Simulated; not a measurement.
# Parameter sweep on a (001) slab of KBa(AgTe2)2 (cut from a parent of space group no. 107; 16 atoms in the cell)

```
CELL_PARAMETERS angstrom
      4.59137     0.00000     0.00000
      0.00000     4.59137     0.00000
      0.00000     0.00000    39.04560
ATOMIC_POSITIONS crystal
  K  0.50000 0.50000 0.24452
  K  0.00000 0.00000 0.56151
  Ba 0.00000 0.00000 0.70957
  Ba 0.50000 0.50000 0.39258
  Ag 0.50000 0.00000 0.79511
  Ag 0.00000 0.50000 0.79511
  Ag 0.00000 0.50000 0.47812
  Ag 0.50000 0.00000 0.47812
  Te 0.00000 0.50000 0.63726
  Te 0.50000 0.00000 0.63726
  Te 0.00000 0.00000 0.20489
  Te 0.50000 0.50000 0.74541
  Te 0.50000 0.00000 0.32027
  Te 0.00000 0.50000 0.32027
  Te 0.50000 0.50000 0.52188
  Te 0.00000 0.00000 0.42842
```

Base run A: the program with LDA (PW92), PAW files made with PBE, self-consistent single point.

Its settings: basis.ecutwfc = 420 eV; kpoints.mp_grid.grid = 7 7 1; hamiltonian.xc = lda; hamiltonian.pseudopotentials = {kind: paw} (the program's default PAW files); scf.occupations.method = cold; scf.occupations.width = 0.272 eV.

The starting cell comes from a database of computed structures (which also holds hypothetical and non-ambient phases and stackings), without a prior relaxation at this level. The slab is cut from that crystal, and its faces are unrelaxed. Spin-orbit coupling is off. Spin polarisation is off, though cut faces can carry moments; the slab shows no gap. The two faces of this cut differ, and no dipole correction was used.

ΔF is the free energy per atom less that of run A. 

Runs:
- B: scf.mixing.preconditioner: default (the program chose LDOS) → none
- C: scf.mixing.preconditioner: default (the program chose LDOS) → kerker
- D: scf.mixing.preconditioner: default (the program chose LDOS) → kerker_dos
- E: scf.mixing.preconditioner: default (the program chose LDOS) → resta; scf.mixing.eps_inf: default → 5
- F: scf.mixing.preconditioner: default (the program chose LDOS) → ldos
- G: scf.mixing.preconditioner: default (the program chose LDOS) → local_kerker
- H: scf.mixing.preconditioner: default (the program chose LDOS) → kerker; scf.mixing.q_tf: default → 0.2
- I: scf.mixing.preconditioner: default (the program chose LDOS) → kerker; scf.mixing.q_tf: default → 0.5
- J: scf.mixing.preconditioner: default (the program chose LDOS) → kerker; scf.mixing.q_tf: default → 1.5

```csv
run,ΔF (meV/atom),largest force (eV/Å),iterations
A,0.00,0.689,21
B,0.00,0.689,34
C,0.00,0.689,43
D,0.00,0.689,33
E,0.00,0.689,24
F,0.00,0.689,21
G,0.00,0.689,26
H,0.00,0.689,26
I,0.00,0.689,27
J,0.00,0.689,38
```

Runs B, C, D, E, F, G, H, I, J ended on the same solution as A (within 1 meV/atom). The fewest iterations to that state were 21 (A, F); the most were 43.

Keys are those of the program.
